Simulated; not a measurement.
**A computed series for PbO: response to strain**

Base system: PbO (space group P4/nmm, No. 129; a = 4.034 Å, c = 4.994 Å; layered, stacked along the Cartesian z axis). Axes: x, y, z lie along a, b, c of the conventional cell.

Strains are applied to the cell and any free atomic positions relax; under biaxial strain the out-of-plane vector relaxes too.

Calculations: PBE-D3(BJ) (PAW, no spin-orbit coupling).

Notes on the quantities. band gap: an upper bound: an edge found on the path is not a true extremum; the base alone; pressure: mean of the normal stresses, compression positive.

| change | band gap | pressure | volume per atom |
|---|---|---|---|
| base | 1.27 eV | 0.01 GPa | 20.32 Å³ |
| biaxial strain −3.00 %, plane normal [001], relaxed out of plane | 1.07 eV | 2.42 GPa | 19.93 Å³ |
| biaxial strain −2.40 %, plane normal [001], relaxed out of plane | 1.10 eV | 1.89 GPa | 20.01 Å³ |
| biaxial strain −1.80 %, plane normal [001], relaxed out of plane | 1.14 eV | … | … |

Q: Some entries are withheld; estimate them.

A: 
- biaxial strain −1.80 %, plane normal [001], relaxed out of plane, pressure: 1.38 GPa
- biaxial strain −1.80 %, plane normal [001], relaxed out of plane, volume per atom: 20.10 Å³

Spin-orbit coupling, missing from the scalar runs, can matter with Pb. No phonon test of stability was made. The D3 term's C6 switches between coordination references near this geometry, which can add small steps to energies.
